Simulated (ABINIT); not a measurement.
# Several settings converged on C (R-3m, 2 atoms in the cell)

```
C
1.0
    0.00000     1.79242     1.79242
    1.79242     0.00000     1.79242
    1.79242     1.79242     0.00000
C
2
Direct
  0.00805   0.00805   0.00805
  0.25000   0.25000   0.25000
```

Base method: PBE, PAW (JTH v2.0 PBE PAW) (plane waves; ABINIT).

Base settings: pseudos = [C.GGA_PBE-JTH.xml]; ecut = 42 Ry; pawecutdg = 84 Ry; pawxcdev = 0; ixc = 11; occopt = 3; tsmear = 0.00036749 Ha; ngkpt = 4 4 4; nshiftk = 1; shiftk = 0 0 0.

The count of work is k-points × plane waves × bands × iterations; it is no time. 

**The cutoff for other potential files**

Level: DFT, PBE, plane waves, norm-conserving pseudopotentials (PseudoDojo nc-sr-05 PBE standard).

In this ladder: pseudos = [C.upf]; pawecutdg = default; pawxcdev = default; potentials = PseudoDojo nc-sr-05 PBE standard.

The second cell is the first with its lattice scaled by 0.98.

The mesh stays at the base's, so the ladder's end is converged at best in this setting alone.

Only quantities that move along the ladder and can be compared are tabulated.

| ecut | free energy less the last step's (meV/atom) | energy of the compressed cell less the first (meV/atom) | pressure (GPa) | largest difference of a force vector from the last step's (eV/Å) | count of work / last |
|---|---|---|---|---|---|
| 36 Ry | 893.49 | 77.06 | -58.26 | 0.091 | 0.10 |
| 46 Ry | 272.81 | 25.26 | -28.42 | 0.131 | 0.15 |
| 58 Ry | 63.72 | 22.10 | -11.69 | 0.030 | 0.22 |
| 70 Ry | 8.50 | 25.21 | -4.33 | 0.002 | 0.28 |
| 82 Ry | 0.64 | 23.75 | -2.58 | 0.000 | 0.36 |
| 98 Ry | 0.17 | 23.76 | -2.37 | 0.000 | 0.46 |
| 124 Ry | 0.07 | 23.76 | -2.37 | 0.000 | 0.65 |
| 164 Ry | 0.00 | 23.76 | -2.38 | 0.000 | 1.0 |

Coarsest ecut that holds the forces within 0.01 eV/Å of the last step, with all finer ones: 70 Ry, at 0.28 of the last step's count of work; the step before is off by 0.030 eV/Å.

Coarsest ecut that holds the free energy within 5 meV/atom of the last step, with all finer ones: 82 Ry, at 0.36 of the last step's count of work; the step before is off by 8.5 meV/atom.

Coarsest ecut that holds the energy of the compressed cell less the first within 0.5 meV/atom of the last step, with all finer ones: 82 Ry, at 0.36 of the last step's count of work; the step before is off by 1.5 meV/atom.

At the lowest cutoff the pressure lies 55.9 GPa under the last step's, the usual sign of Pulay stress in an incomplete plane-wave basis.

**The density cutoff**

The second cell is the first with its lattice scaled by 0.98.

The mesh stays at the base's, so the ladder's end is converged at best in this setting alone.

Only quantities that move along the ladder and can be compared are tabulated.

```csv
pawecutdg,free energy less the last step's (meV/atom),energy of the compressed cell less the first (meV/atom),pressure (GPa),largest difference of a force vector from the last step's (eV/Å)
42 Ry,-17.89,28.36,-1.60,0.036
52.5 Ry,-0.74,23.34,-1.62,0.001
63 Ry,5.33,22.22,-3.39,0.003
84 Ry,-2.46,22.01,-3.23,0.006
105 Ry,0.52,22.10,-3.23,0.000
168 Ry,0.00,21.99,-3.38,0.000
```

Coarsest pawecutdg that holds the free energy within 2 meV/atom of the last step, with all finer ones: 105 Ry; the step before is off by 2.5 meV/atom.

Coarsest pawecutdg that holds the energy of the compressed cell less the first within 0.5 meV/atom of the last step, with all finer ones: 63 Ry; the step before is off by 1.4 meV/atom.

Coarsest pawecutdg that holds the forces within 0.005 eV/Å of the last step, with all finer ones: 105 Ry; the step before is off by 0.006 eV/Å.

The energy difference between the two cells stays within 1 meV/atom of the last step's from 63 Ry on, the total only from 105 Ry on: much of the error is common to both cells and cancels.

**The relaxed cell against the cutoff**

On C (Fd-3m, 2 atoms in the cell): atoms on their sites.

In this ladder: kptopt = 1; ionmov = 2; ntime = 40; tolmxf = 5e-05 Ha/bohr; optcell = 2; dilatmx = 1.08; ecutsm = 0.5 Ha. Moved along: pawecutdg.

The mesh stays at the base's, so the ladder's end is converged at best in this setting alone.

Only quantities that move along the ladder and can be compared are tabulated; the gap is left out on so coarse a mesh.

```csv
ecut,relaxed volume (Å³/atom),relaxation steps
20 Ry,5.819,5
26 Ry,5.708,5
30 Ry,5.693,4
36 Ry,5.699,4
42 Ry,5.704,4
50 Ry,5.707,4
64 Ry,5.701,3
84 Ry,5.702,4
```

Coarsest ecut that holds the relaxed volume within 0.011 Å³/atom of the last step, with all finer ones: 26 Ry; the step before is off by 0.12 Å³/atom.

At the lowest cutoff the cell relaxes to a volume 2.1 % larger than at the highest.

On the base run: the starting cell has typed, rounded lattice constants, without a prior relaxation at this level. Its lattice was rescaled by up to half a per cent. One atom was moved a little off its site on purpose. In the base run, forces exceed 1 eV/Å.
